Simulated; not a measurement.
Carrier properties of BN under load (space group I-4m2)

Consider the following.

```
CELL_PARAMETERS angstrom
      0.00000     1.79189     1.86999
      1.79189     0.00000     1.86999
      1.79189     1.79189     0.00000
ATOMIC_POSITIONS crystal
  B  0.00000 0.00000 0.00000
  N  0.25000 0.25000 0.25000
```

Method: PBE, rigid bands (plane waves, PAW, scalar-relativistic). Condition of this run: uniaxial stress along [001] of -27 GPa (compression positive) (the target of the relaxation). Cell: cell and atoms relaxed with PBEsol, then loaded as said.

```json
{
 "band_gap": "4.07 eV",
 "electron conductivity mass (300 K, dilute)": "0.45 (x), 0.45 (y), 0.31 (z) mₑ",
 "hole conductivity mass (300 K, dilute)": "0.56 (x), 0.56 (y), 0.58 (z) mₑ",
 "effective density of states N_c (300 K)": "1.5e19 cm⁻³",
 "effective density of states N_v (300 K)": "4.6e19 cm⁻³",
 "density_of_states_mass_electrons": "0.70 mₑ",
 "density_of_states_mass_holes": "1.50 mₑ",
 "Seebeck coefficient, n-type 1e19 cm⁻³, 300 K": "-252 μV/K",
 "best n-type power factor at 300 K for τ = 10 fs (best axis; densities from 1e16 to 1e21 cm⁻³ tried, whether or not they can be reached)": "7.5 μW/(cm·K²) at 3e19 cm⁻³",
 "Seebeck coefficient, p-type 1e19 cm⁻³, 300 K": "343 μV/K",
 "best p-type power factor at 300 K for τ = 10 fs (best axis; densities from 1e16 to 1e21 cm⁻³ tried, whether or not they can be reached)": "12.5 μW/(cm·K²) at 1e20 cm⁻³"
}
```

Rigid bands; masses and Seebeck coefficients take one relaxation time τ for all states and one kind of carrier; polarons and phonon drag are left out. Spin-orbit coupling is left out. Geometry: cell and atoms relaxed with PBEsol.
